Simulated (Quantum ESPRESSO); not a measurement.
Worked example: self-consistent single point of ScCo₂ (Fd-3m, 6 atoms in the cell) in Quantum ESPRESSO

Computed with LDA (PZ), GBRV 1.5 ultrasoft (LDA) pseudopotentials (plane waves; Quantum ESPRESSO).

This input was run:

```fortran
&control
    calculation = 'scf'
    outdir = './tmp'
    pseudo_dir = './'
    tprnfor = .true.
    tstress = .true.
/
&system
    ibrav = 0
    nat = 6
    ntyp = 2
    ecutwfc = 50
    ecutrho = 400
    occupations = 'smearing'
    smearing = 'marzari-vanderbilt'
    degauss = 0.019992
    nspin = 2
    starting_magnetization(2) = 0.176
/
&electrons
    conv_thr = 1.0d-10
    mixing_beta = 0.3
/
ATOMIC_SPECIES
Sc    44.9559  sc_lda_v1.uspp.F.UPF
Co    58.9332  co_lda_v1.2.uspp.F.UPF
ATOMIC_POSITIONS crystal
Sc    0.000000000    0.000000000    0.000000000
Sc    0.250000000    0.250000000    0.250000000
Co    0.625000000    0.625000000    0.625000000
Co    0.125000000    0.625000000    0.625000000
Co    0.625000000    0.625000000    0.125000000
Co    0.625000000    0.125000000    0.625000000
K_POINTS automatic
6 6 6  0 0 0
CELL_PARAMETERS angstrom
   0.000000000     3.445000000     3.445000000
   3.445000000     0.000000000     3.445000000
   3.445000000     3.445000000     0.000000000
```

Output, abridged:

```
     Message from routine setup:
     using ibrav=0 with symmetry is DISCOURAGED, use correct ibrav instead
     G-vector sticks info
     --------------------
     sticks:   dense  smooth     PW     G-vecs:    dense   smooth      PW
     Sum        2347    1159    349                74825    26301    4279

     bravais-lattice index     =            0
     lattice parameter (alat)  =       9.2067  a.u.
     unit-cell volume          =     551.8160 (a.u.)^3
     number of atoms/cell      =            6
     number of atomic types    =            2
     number of electrons       =        90.00
     number of Kohn-Sham states=           54
     kinetic-energy cutoff     =      50.0000  Ry
     charge density cutoff     =     400.0000  Ry
     scf convergence threshold =      1.0E-10
     mixing beta               =       0.3000
     number of iterations used =            8  plain     mixing
     Exchange-correlation= SLA  PZ   NOGX NOGC
                           (   1   1   0   0   0   0   0)

     crystal axes: (cart. coord. in units of alat)
               a(1) = (   0.000000   0.707107   0.707107 )
               a(2) = (   0.707107   0.000000   0.707107 )
               a(3) = (   0.707107   0.707107   0.000000 )

     reciprocal axes: (cart. coord. in units 2 pi/alat)
               b(1) = ( -0.707107  0.707107  0.707107 )
               b(2) = (  0.707107 -0.707107  0.707107 )
               b(3) = (  0.707107  0.707107 -0.707107 )

     ./sc_lda_v1.uspp.F.UPF
     Pseudo is Ultrasoft + core correction, Zval = 11.0
     Using radial grid of  849 points,  6 beta functions with:
     Q(r) pseudized with  6 coefficients,  rinner =    1.200   1.200   1.200
                                                       1.200   1.200

     ./co_lda_v1.2.uspp.F.UPF
     Pseudo is Ultrasoft + core correction, Zval = 17.0
     Using radial grid of  863 points,  6 beta functions with:
   [... lines left out ...]

     48 Sym. Ops., with inversion, found (24 have fractional translation)

   Cartesian axes

     site n.     atom                  positions (alat units)
         1        Sc     tau(   1) = (   0.0000000   0.0000000   0.0000000  )
         2        Sc     tau(   2) = (   0.3535534   0.3535534   0.3535534  )
         3        Co     tau(   3) = (   0.8838835   0.8838835   0.8838835  )
         4        Co     tau(   4) = (   0.8838835   0.5303301   0.5303301  )
         5        Co     tau(   5) = (   0.5303301   0.5303301   0.8838835  )
         6        Co     tau(   6) = (   0.5303301   0.8838835   0.5303301  )

     number of k points=    16  Marzari-Vanderbilt smearing, width (Ry)=  0.0200
                       cart. coord. in units 2pi/alat
        k(    1) = (   0.0000000   0.0000000   0.0000000), wk =   0.0046296
        k(    2) = (   0.1178511   0.1178511  -0.1178511), wk =   0.0370370
        k(    3) = (   0.2357023   0.2357023  -0.2357023), wk =   0.0370370
   [... 13 lines left out ...]

     Dense  grid:    74825 G-vectors     FFT dimensions: (  60,  60,  60)

     Smooth grid:    26301 G-vectors     FFT dimensions: (  48,  48,  48)

     Initial potential from superposition of free atoms

     starting charge      85.9959, renormalised to      90.0000
     Self-consistent Calculation

     iteration #  1     ecut=    50.00 Ry     beta= 0.30
     Davidson diagonalization with overlap
     ethr =  1.00E-02,  avg # of iterations =  2.1

     total energy              =   -1363.86550382 Ry
     estimated scf accuracy    <      51.97693931 Ry

     total magnetization       =     4.62 Bohr mag/cell
     absolute magnetization    =     5.62 Bohr mag/cell

     iteration #  2     ecut=    50.00 Ry     beta= 0.30
     Davidson diagonalization with overlap
     ethr =  1.00E-02,  avg # of iterations =  5.3

     total energy              =   -1380.96086338 Ry
     estimated scf accuracy    <      48.83847526 Ry

     total magnetization       =     0.54 Bohr mag/cell
     absolute magnetization    =     0.75 Bohr mag/cell

     iteration #  3     ecut=    50.00 Ry     beta= 0.30
     Davidson diagonalization with overlap
     ethr =  1.00E-02,  avg # of iterations =  2.0

     total energy              =   -1383.22716707 Ry
     estimated scf accuracy    <       8.22826423 Ry

     total magnetization       =     2.42 Bohr mag/cell
     absolute magnetization    =     3.60 Bohr mag/cell

   [... 23 blocks of this kind left out ...]

     iteration # 27     ecut=    50.00 Ry     beta= 0.30
     Davidson diagonalization with overlap
     ethr =  3.63E-13,  avg # of iterations =  4.3

     total energy              =   -1382.14269140 Ry
     estimated scf accuracy    <          1.4E-10 Ry

     total magnetization       =     3.61 Bohr mag/cell
     absolute magnetization    =     5.21 Bohr mag/cell

     iteration # 28     ecut=    50.00 Ry     beta= 0.30
     Davidson diagonalization with overlap
     ethr =  1.58E-13,  avg # of iterations =  3.9

     Magnetic moment per site  (integrated on atomic sphere of radius R)
     atom   1 (R=0.242)  charge=  9.3342  magn= -0.2124
     atom   2 (R=0.242)  charge=  9.3342  magn= -0.2124
     atom   3 (R=0.206)  charge= 15.5102  magn=  1.1001
     atom   4 (R=0.206)  charge= 15.5102  magn=  1.1001
     atom   5 (R=0.206)  charge= 15.5102  magn=  1.1001
     atom   6 (R=0.206)  charge= 15.5102  magn=  1.1001
     End of self-consistent calculation

 ------ SPIN UP ------------

          k = 0.0000 0.0000 0.0000 (  3287 PWs)   bands (ev):

   -79.6434 -79.5942 -79.5942 -79.5942 -43.6163 -43.3811 -43.3811 -43.3811
   -43.2631 -43.2631 -43.1889 -43.1889 -43.1889 -43.1460 -43.1460 -43.1460
   -33.3623 -33.2397 -12.3782 -12.3782 -12.3782 -12.1218 -12.1218 -12.1218
     7.5582  10.6355  11.2379  11.2379  11.2379  12.0911  12.0911  12.0911
    12.1908  12.1908  13.9722  13.9722  13.9722  14.0402  14.0402  14.0402
    14.0429  14.0429  14.6976  14.6976  15.0879  15.0879  15.0879  15.1971
    15.1971  15.1971  16.2055  16.8063  16.8063  16.8063

          k = 0.1179 0.1179-0.1179 (  3296 PWs)   bands (ev):

   -79.6410 -79.5966 -79.5942 -79.5942 -43.6019 -43.3829 -43.3760 -43.3760
   -43.2597 -43.2597 -43.2020 -43.1910 -43.1910 -43.1526 -43.1526 -43.1460
   -33.3561 -33.2457 -12.3857 -12.3857 -12.3774 -12.1254 -12.1141 -12.1141
     7.8509  10.7430  11.2785  11.3076  11.3076  11.9731  12.1552  12.1552
    12.2538  12.2538  13.6817  13.7484  13.7484  13.7844  13.7844  14.0294
    14.0372  14.0372  14.4758  14.4758  14.5876  15.1969  15.2358  15.2358
    15.5018  15.7619  15.7619  16.7174  16.7174  17.6628

   [... 14 blocks of this kind left out ...]

 ------ SPIN DOWN ----------

          k = 0.0000 0.0000 0.0000 (  3287 PWs)   bands (ev):

   -78.2342 -78.1826 -78.1826 -78.1826 -42.2164 -42.0202 -42.0202 -42.0202
   -41.9552 -41.9552 -41.8313 -41.8313 -41.8313 -41.8235 -41.8235 -41.8235
   -33.5314 -33.4081 -12.5510 -12.5510 -12.5510 -12.2928 -12.2928 -12.2928
     7.6078  11.3795  11.9634  11.9634  11.9634  12.8341  12.8341  12.8341
    13.1267  13.1267  14.5650  14.5650  15.0085  15.0085  15.0085  15.0173
    15.0173  15.0173  15.1778  15.1778  15.1834  15.1834  15.1834  16.3762
    16.4340  16.4340  16.4340  17.0617  17.0617  17.0617

          k = 0.1179 0.1179-0.1179 (  3296 PWs)   bands (ev):

   -78.2317 -78.1851 -78.1826 -78.1826 -42.2013 -42.0167 -42.0136 -42.0136
   -41.9515 -41.9515 -41.8427 -41.8404 -41.8404 -41.8314 -41.8249 -41.8249
   -33.5251 -33.4142 -12.5586 -12.5586 -12.5501 -12.2964 -12.2850 -12.2850
   [... lines left out ...]
    16.4338  16.5216  16.5216  16.9903  16.9903  17.8408

   [... 14 blocks of this kind left out ...]

     the Fermi energy is    15.1690 ev

!    total energy              =   -1382.14269140 Ry
     estimated scf accuracy    <          1.8E-11 Ry
     smearing contrib. (-TS)   =      -0.00086820 Ry
     internal energy E=F+TS    =   -1382.14182319 Ry

     The total energy is F=E-TS. E is the sum of the following terms:
     one-electron contribution =    -835.57690242 Ry
     hartree contribution      =     462.65496144 Ry
     xc contribution           =    -155.25233185 Ry
     ewald contribution        =    -853.96755038 Ry

     total magnetization       =     3.61 Bohr mag/cell
     absolute magnetization    =     5.21 Bohr mag/cell

     convergence has been achieved in  28 iterations

     Forces acting on atoms (cartesian axes, Ry/au):

     atom    1 type  1   force =    -0.00000000    0.00000000   -0.00000000
   [... zero for the other atoms too ...]

     Total force =     0.000000     Total SCF correction =     0.000000

          total   stress  (Ry/bohr**3)                   (kbar)     P=     -126.96
  -0.00086309   0.00000000   0.00000000         -126.96        0.00        0.00
   0.00000000  -0.00086309  -0.00000000            0.00     -126.96       -0.00
   0.00000000  -0.00000000  -0.00086309            0.00       -0.00     -126.96

   JOB DONE.
```

The run converged in 28 iterations.

The starting cell comes from a database of published, mostly measured structures (it also holds non-ambient and calculated ones), without a prior relaxation at this level. The run ends ferrimagnetic, with small moments on Sc opposed to those on Co. Real ScCo₂ is an exchange-enhanced paramagnet without ordered moments. The state shown is the one reached from the typed start and wasn't compared with a non-magnetic run, so it needn't be the ground state at this level. With a pressure of about -13 GPa the cell is away from its equilibrium volume at this level.

Cost on one core of a shared machine: roughly 8 min.
